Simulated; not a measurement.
H2O on the 1x1 (110) surface of zinc-blende GaAs (cut with top plane As + Ga), one in a 2x1 cell, energies for each (46.7 Å²). Energies are against H2O(g), without zero-point or thermal terms; each row is named by its start. No converged result for: 1 more start.

Host crystal: zinc-blende GaAs, with a band gap (PBE, scalar-relativistic without spin-orbit coupling).

Method: PBE (plane waves to 420 eV, PAW).

Set-up: 23 atoms, 8.6 Å thick at the start under the adsorbate (thin: gaps and levels are the slab's own); mesh 3x4x1; 0.01 eV smearing; dipole correction on; 8 atoms held, the rest relaxed; each run with such symmetry as its start has; no spin, no spin-orbit, no U, no dispersion correction.

A negative adsorption energy means that the adsorbate is more stable on the surface than in its reference. Starts that drift may end in the same place. Heights count from the host atoms within 0.3 Å of the top one.

```tsv
starting site	E_ads (eV)	height (Å)	nearest host atom (Å)	bonded to	change of the vacuum step (eV)	lateral drift (Å)
top As	-0.37	1.40	Ga 2.29	Ga	-1.25	3.2
top Ga	-0.54	1.20	Ga 2.24	Ga	-0.67	1.6
hollow beside As	-0.54	1.19	Ga 2.24	Ga	-0.66	2.3
bridge As-Ga (span 5.0 Å)	?	1.11	Ga 2.22	Ga	-0.20	1.1
```

Task: Complete the blanks.

Result: 
- bridge As-Ga (span 5.0 Å), E_ads (eV): -0.65
